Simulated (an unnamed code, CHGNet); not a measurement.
How the lattice parameter a of ZrSiO₄ (I4₁/amd, No. 141) moves with the method

No measured value is used here.

```tsv
level (code)	value (Å)
CHGNet 0.3.0	6.706
CHGNet-r²SCAN	6.610
PBEsol (unnamed code)	6.617
r²SCAN (unnamed code)	___
```

Problem. Some entries are withheld; supply them.

Solution. 
- r²SCAN (unnamed code), value (Å): 6.623

Cutoffs differ between the levels. The unnamed code's density-functional and Hartree–Fock values are scalar-relativistic unless marked +SOC, with PAW data made under PBE.

Machine-learned potentials (CHGNet 0.3.0, CHGNet-r²SCAN) are trained on DFT data: a solid inside that data is no test of them.
